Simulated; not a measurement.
Start from Re in the hcp (Mg type) structure (space group P6_3/mmc, No. 194; a = 2.776 Å, c = 4.481 Å; relaxed with 0.1 eV smearing). Axes: x lies along a and z along c of the hexagonal cell.

Computed with PBE, without spin-orbit coupling.

One thing is altered: tensor shear ε_xz = +0.57 % (engineering shear γ = 0.0114), atoms relaxed at fixed cell.

What happens to the energy relative to the base?

The energy grows by 1.0 meV/atom.

Estimate the effect on the stress.

The stress (xx, yy, zz, yz, xz, xy; compression positive) comes out as (0.0, 0.0, 0.0, 0.0, -1.8, 0.0) GPa.

The cells carry an imposed strain or load. Whether these cells are dynamically stable was not tested. All final runs are without spin polarisation.
